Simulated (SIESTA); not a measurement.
# A self-consistent single point of Si (P1, 4 atoms in the cell) with SIESTA

Method: LDA PW92, numerical atomic orbitals DZP, PseudoDojo LDA standard norm-conserving potentials (rewritten from UPF to PSML) run with SIESTA.

This input was run:

```
# files in the folder: Si.psml (PseudoDojo LDA standard)
SystemName  Si
SystemLabel si

NumberOfAtoms                4
NumberOfSpecies              1
%block ChemicalSpeciesLabel
  1 14 Si
%endblock ChemicalSpeciesLabel
LatticeConstant              1.0 Bohr
%block LatticeVectors
     7.240145496    0.000000000    0.000000000
    -3.620072748    6.270149076    0.000000000
     0.000000000    0.000000000   11.966917451
%endblock LatticeVectors
AtomicCoordinatesFormat      Ang
%block AtomicCoordinatesAndAtomicSpecies
    -0.013568620    2.210740320    0.437634703  1
     1.925406878    1.090838891    5.929257436  1
     1.886160752    1.093908060    3.549971783  1
     0.033320990    2.240552729    2.748376078  1
%endblock AtomicCoordinatesAndAtomicSpecies

XC.functional                LDA
XC.authors                   PW92
PAO.BasisSize                DZP
PAO.EnergyShift              0.005 Ry
MeshCutoff                   350 Ry
%block kgrid.MonkhorstPack
    7   0   0  0.0
    0   7   0  0.0
    0   0   4  0.0
%endblock kgrid.MonkhorstPack
OccupationFunction           FD
ElectronicTemperature        116.05 K

MaxSCFIterations             150
SCF.Mixer.Method             Pulay
SCF.Mixer.Weight             0.2
SCF.Mixer.History            6
SCF.DM.Tolerance             1.0E-04
Diag.ParallelOverK           true
WriteForces                  true
```

Output (repeated stretches shortened):

```
reinit: Reading from file input.fdf

reinit: System Name: Si
reinit: System Label: si

coor:   Atomic-coordinates input format  =     Cartesian coordinates
coor:                                          (in Angstroms)

siesta: Atomic coordinates (Bohr) and species
siesta:     -0.02564   4.17769   0.82701  1        1
siesta:      3.63849   2.06139  11.20467  1        2
siesta:      3.56433   2.06719   6.70847  1        3
siesta:      0.06297   4.23403   5.19368  1        4

siesta: System type = bulk

initatomlists: Number of atoms, orbitals, and projectors:      4    52    72

siesta: ******************** Simulation parameters ****************************
redata: Spin configuration                          = none
redata: Time-Reversal Symmetry                      = T
redata: Number of Atomic Species                    =        1
redata: Mesh Cutoff                                 =   350.0000 Ry
redata: Net charge of the system                    =     0.0000 |e|
redata: Min. number of SCF Iter                     =        0
redata: Max. number of SCF Iter                     =      150
redata: SCF convergence failure will abort job
redata: SCF mix quantity                            = Hamiltonian
redata: Mix DM or H after convergence               =   F
redata: Recompute H after scf cycle                 =   F
redata: Mix DM in first SCF step                    =   T
redata: No kicks to SCF
redata: DM Mixing Weight for Kicks                  =     0.5000
redata: Require Harris convergence for SCF          =   F
redata: Harris energy tolerance for SCF             =     0.000100 eV
redata: Require DM convergence for SCF              =   T
redata: DM tolerance for SCF                        =     0.000100
redata: Require EDM convergence for SCF             =   F
redata: EDM tolerance for SCF                       =     0.001000 eV
redata: Require H convergence for SCF               =   T
redata: Hamiltonian tolerance for SCF               =     0.001000 eV
redata: Require (free) Energy convergence for SCF   =   F
redata: (free) Energy tolerance for SCF             =     0.000100 eV
redata: Using DFT-D3 dispersion                     =   F
redata: Using Saved Data (generic)                  =   F
redata: Method of Calculation                       = Diagonalization
redata: Electronic Temperature                      =   116.0500 K
redata: Number of TDED substeps                     =        3
redata: Dynamics option                             = Single-point calculation
redata: Save all siesta data in one NC              =   F
redata: ***********************************************************************

%block SCF.Mixers
  Pulay
%endblock SCF.Mixers

%block SCF.Mixer.Pulay
  # Mixing method
  method pulay
  variant stable

  # Mixing options
  weight 0.2000
  weight.linear 0.2000
  history 6
%endblock SCF.Mixer.Pulay

DM_history_depth set to one: no extrapolation allowed by default for geometry relaxation
Size of DM history Fstack: 1
Total number of electrons:    16.000000
Total ionic charge:    16.000000

* ProcessorY, Blocksize:    1  53

* Orbital distribution balance (max,min):    52    52

k-point displ. along   3 input, could be:     0.00    0.50
 Kpoints in:          112 . Kpoints trimmed:          102

siesta: k-grid: Number of k-points = 102
siesta: k-points from Monkhorst-Pack grid
siesta: k-cutoff (effective) =    12.665 Ang
siesta: k-point supercell and displacements
siesta: k-grid:     7     0     0      0.000
siesta: k-grid:     0     7     0      0.000
siesta: k-grid:     0     0     4      0.000

diag: Algorithm                                     = D&C
diag: Parallel over k                               =   F
diag: Use parallel 2D distribution                  =   F
diag: Parallel block-size                           = 53
diag: Parallel distribution                         =     1 x     1
diag: Used triangular part                          = Lower
diag: Absolute tolerance                            =  0.100E-15
diag: Orthogonalization factor                      =  0.100E-05
diag: Memory factor                                 =  1.0000

superc: Internal auxiliary supercell:     5 x     5 x     5  =     125
superc: Number of atoms, orbitals, and projectors:    500   6500   9000

                        Single-point calculation

superc: Internal auxiliary supercell:     5 x     5 x     5  =     125
superc: Number of atoms, orbitals, and projectors:    500   6500   9000

outcell: Unit cell vectors (Ang):
        3.831320    0.000000    0.000000
       -1.915660    3.318020    0.000000
        0.000000    0.000000    6.332620

outcell: Cell vector modules (Ang)   :    3.831320    3.831320    6.332620
outcell: Cell angles (23,13,12) (deg):     90.0000     90.0000    120.0000
outcell: Cell volume (Ang**3)        :     80.5028
new_DM -- step:     1
Initializing Density Matrix...

Attempting to read DM from file... Failed...
DM filled with atomic data:

InitMesh: MESH = 40 x 40 x 72 = 115200
InitMesh: Mesh cutoff (required, used) =   350.000   357.273 Ry

stepf: Fermi-Dirac step function

        iscf     Eharris(eV)        E_KS(eV)     FreeEng(eV)     dDmax    Ef(eV) dHmax(eV)
   scf:    1     -458.581364     -463.337068     -463.337068  1.664396 -4.955879  0.561619
   scf:    2     -463.375910     -463.357104     -463.357104  0.014407 -4.895378  0.372968
   scf:    3     -463.397091     -463.378968     -463.378968  0.033785 -4.761610  0.096791
   scf:    4     -463.380908     -463.380086     -463.380088  0.008378 -4.728390  0.010223
   scf:    5     -463.380150     -463.380121     -463.380124  0.000666 -4.727177  0.003302
   scf:    6     -463.380139     -463.380131     -463.380134  0.000885 -4.727541  0.001624
   scf:    7     -463.380131     -463.380131     -463.380134  0.000152 -4.727154  0.002299
   scf:    8     -463.380133     -463.380132     -463.380135  0.000256 -4.727292  0.000074
   scf:    9     -463.380132     -463.380132     -463.380135  0.000006 -4.727276  0.000055

SCF Convergence by DM+H criterion
max |DM_out - DM_in|         :     0.0000055400
max |H_out - H_in|      (eV) :     0.0000549878
SCF cycle converged after 9 iterations

Using DM_out to compute the final energy and forces

siesta: E_KS(eV) =             -463.3801

siesta: E_KS - E_eggbox =      -463.3801

siesta: Atomic forces (eV/Ang):
     1    0.292259   -0.144351   -0.814481
     2   -0.298312    0.154822    0.167819
     3    0.744106    0.475497    0.162286
     4   -0.738087   -0.485926    0.484103
   Tot   -0.000036    0.000043   -0.000273
   Max    0.814481
   Res    0.477156    sqrt( Sum f_i^2 / 3N )
   Max    0.814481    constrained

Stress tensor Voigt[x,y,z,yz,xz,xy] (kbar):       23.90        7.17        0.94       -3.60      -10.88        6.32
(Free)E + p*V (eV/cell)     -463.9164
Target enthalpy (eV/cell)     -463.3801

siesta: Program's energy decomposition (eV):
siesta: Ebs     =      -165.451848
siesta: Eions   =       911.774376
siesta: Ena     =       372.135004
siesta: Ekin    =       165.857864
siesta: Enl     =        73.053184
siesta: Eso     =         0.000000
siesta: Edftu   =         0.000000
siesta: DEna    =         4.929145
siesta: DUscf   =         0.698747
siesta: DUext   =         0.000000
siesta: Ex      =      -143.380713
siesta: Ec      =       -24.898988
siesta: Exc     =      -168.279700
siesta: Eharris =      -463.380132
siesta: Etot    =      -463.380132
siesta: FreeEng =      -463.380135

siesta: Atomic forces (eV/Ang):
siesta:      1    0.292259   -0.144351   -0.814481
siesta:      2   -0.298312    0.154822    0.167819
siesta:      3    0.744106    0.475497    0.162286
siesta:      4   -0.738087   -0.485926    0.484103
siesta: ----------------------------------------
siesta:    Tot   -0.000036    0.000043   -0.000273

siesta: Stress tensor (static) (eV/Ang**3):
siesta:     0.014917    0.003942   -0.006792
siesta:     0.003942    0.004477   -0.002246
siesta:    -0.006792   -0.002246    0.000589

siesta: Cell volume =         80.502776 Ang**3

siesta: Pressure (static):
siesta:                Solid            Molecule  Units
siesta:          -0.00007255         -0.00019105  Ry/Bohr**3
siesta:          -0.00666102         -0.01754170  eV/Ang**3
siesta:         -10.67212845        -28.10490132  kBar
```

The run converged in 9 iterations.

The starting cell comes from a database of computed structures (which also holds hypothetical and non-ambient phases and stackings), without a prior relaxation at this level. Its atoms were displaced at random from the sites of space group no. 194. Values carry the incompleteness of an atom-centred basis. Forces in this geometry exceed 1 eV/Å.

Cost on one core of a shared machine: roughly 40 s.
